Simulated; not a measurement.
Consider BAsO4 (space group I-4, No. 82; a = 4.511 Å, c = 6.799 Å).

Levels (PAW): PBEsol (420 eV, no SOC); r2SCAN (500 eV, spin-orbit coupling left out); HSE06 (420 eV, spin-orbit coupling left out).

At the geometry relaxed with PBEsol, these levels gave the following band gaps, in shuffled order: (a) 4.59 eV, (b) 5.32 eV, (c) 6.65 eV.

### Question
Match each gap to its level.

### Answer
(a) PBEsol; (b) r2SCAN; (c) HSE06.

Single points use the geometry relaxed with PBEsol. HSE06 was sampled on its mesh, a few special points and the semilocal edge points, so its gap is an upper bound. Stability against distortions was not tested.
